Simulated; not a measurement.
The parent structure is LaWN3 (space group R-3c, No. 167; a cell from a computed database). This is the centrosymmetric, non-polar form; the known perovskite form of LaWN3 is polar (R3c, with W off centre) and was not tried here.

```
CELL_PARAMETERS angstrom
      2.81671     1.62623     4.53895
     -2.81671     1.62623     4.53895
      0.00000    -3.25246     4.53895
ATOMIC_POSITIONS crystal
  La 0.75000 0.75000 0.75000
  La 0.25000 0.25000 0.25000
  W  0.00000 0.00000 0.00000
  W  0.50000 0.50000 0.50000
  N  0.30057 0.75000 0.19943
  N  0.69943 0.25000 0.80057
  N  0.19943 0.30057 0.75000
  N  0.80057 0.69943 0.25000
  N  0.75000 0.19943 0.30057
  N  0.25000 0.80057 0.69943
```

Cartesian axes are those of the cell as printed.

Computed with PBEsol (PAW, without spin-orbit coupling).

Base values:

| Item | Value |
|---|---|
| Volume per atom | 12.47 Å³ |

Perturbation: uniaxial stress, 5 GPa tension along x; all other stress components relax to zero.

Task: What does the calculation give for the energy relative to the base and volume per atom after the change?

Result: The energy goes up by 1.8 meV/atom; the volume per atom rises by 0.061 Å³ to 12.54 Å³. Under this load the structure relaxes from R-3c into a different one, space group Imma, so both changes include a structural transition and are not a purely elastic response.

Load acts through the strain it causes; cell and atoms are relaxed under it. Stability under load was not tested beyond the relaxation. All final runs are without spin polarisation.
